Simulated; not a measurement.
Input and output of a self-consistent single point for SiSe2 (Ibam, 6 atoms in the cell) (unnamed code).

Level of theory: HSE06, default PAW files made with PBE (plane waves; the unnamed code).

```
CELL_PARAMETERS angstrom
     -3.41530     4.83272     3.00297
      3.41530    -4.83272     3.00297
      3.41530     4.83272    -3.00297
ATOMIC_POSITIONS crystal
  Si 0.75000 0.75000 0.00000
  Si 0.25000 0.25000 0.00000
  Se 0.37364 0.68927 0.06291
  Se 0.62636 0.31073 0.93709
  Se 0.12636 0.18927 0.31563
  Se 0.87364 0.81073 0.68437
```

Reference input (self-consistent single point, DFT, PBE0, plane waves, default PAW files made with PBE): basis.ecutwfc = 420 eV; kpoints.mp_grid.grid = 3 3 3; hamiltonian.xc = pbe0; hamiltonian.pseudopotentials = {kind: paw} (the program's default PAW files); scf.occupations.method = fermi_dirac; scf.occupations.width = 0.05 eV. This run's input differs from it in these lines:

Unnamed-code input:
```diff
@@ -17,3 +17,3 @@
 hamiltonian:
-  xc: pbe0
+  xc: hse06
   pseudopotentials: { kind: paw }
```

Log, with long lists cut:

```
   [... inner SCF lines left out ...]
SCF 1 stopped early in 3 iterations: F = -23150.635684 eV  dr2 = 8.80e-5
Functional: x = pbe(κ = 0.804, μ = 0.2195149727645171) + 0.25 (exact − pbe) at short range (hse, ω = 0.20786987370883472 Å⁻¹), c = pbe(β = 0.06672455060314922); HSE06 as pw.x's `hse` composes it (authors' and Libxc's form: `xc: wpbeh`)
Exchange kernel: α = 0.2500, screened, ω = 0.2079 Å⁻¹, Wigner–Seitz truncation, v(0) = 1043.1599 eV·Å³, q-mesh 3×3×3, nearest image of the exchange supercell L = 18.02 Å, pair-density grid 24×24×24, without the augmentation charges, whose exchange [...]
   [... lines left out ...]
hybrid outer 2: dexx = +1.186e-6 eV, tail = 4.65e-8 eV, Δε = 1.62e-3 eV (about 6.20e-5 eV left of the loop's levels), ΔF = 8.38e-3 eV/Å (tail 1.45e-3)
Exchange kernel: α = 0.2500, screened, ω = 0.2079 Å⁻¹, Wigner–Seitz truncation, v(0) = 1043.1599 eV·Å³, q-mesh 3×3×3, nearest image of the exchange supercell L = 18.02 Å, pair-density grid 24×24×24, without the augmentation charges, whose exchange [...]
SCF 4 converged in 2 iterations: F = -23157.646096 eV  dr2 = 1.56e-10
hybrid outer 3: dexx = +3.379e-10 eV, tail = 3.96e-10 eV, Δε = 4.08e-5 eV (about 8.07e-6 eV left of the loop's levels), ΔF = 9.89e-5 eV/Å (tail 1.38e-4)
hybrid SCF converged: 3 outer / 16 inner (+3 warm-up), last move |dexx| = 3.38e-10 eV, tail = 3.96e-10 eV
Stability not checked (fock_operator)
Free energy (F): -23157.646096 eV
Frozen-core exchange: fock
Internal energy: -23157.646096 eV  (E = F + TS)
E sigma→0 (E₀):  -23157.646096 eV
Fermi energy:    3.910413 eV
--- Forces (eV/Å), atoms counted from 1 ---
  atom   1  Si     0.00000000     0.00000000    -0.00000000
  atom   2  Si     0.00000000     0.00000000     0.00000000
  atom   3  Se    -0.64799982     0.61573837     0.00000000
  atom   4  Se     0.64799982    -0.61573837    -0.00000000
  atom   5  Se    -0.64799982    -0.61573837    -0.00000000
  atom   6  Se     0.64799982     0.61573837     0.00000000
--- Stress (GPa, compression-positive) ---
       -2.569878      -0.000000      -0.000000
       -0.000000      -2.063025      -0.000000
       -0.000000      -0.000000      -3.512605
  P = ⅓ Tr σ = -2.7152 GPa (-27.152 kbar)
  The stress holds the Pulay correction. Without it, at fixed plane waves, as pw.x and ABINIT print it: P = -2.7287 GPa
```

The run converged, with 19 iterations in all over 4 SCF loops. Against the reference run the pressure moves little (-2.79 to -2.72 GPa), the largest force goes from 0.912 to 0.894 eV/Å and the gap on the mesh goes from 3.848 to 3.119 eV.

The starting cell comes from a database of computed structures (which also holds hypothetical and non-ambient phases and stackings), without a prior relaxation at this level. Its lattice was rescaled by a random factor within 2.5 % of one. The unnamed code's pressure includes its estimate of the finite-basis (Pulay) stress.

Cost on one core of a shared machine: roughly 70 s.
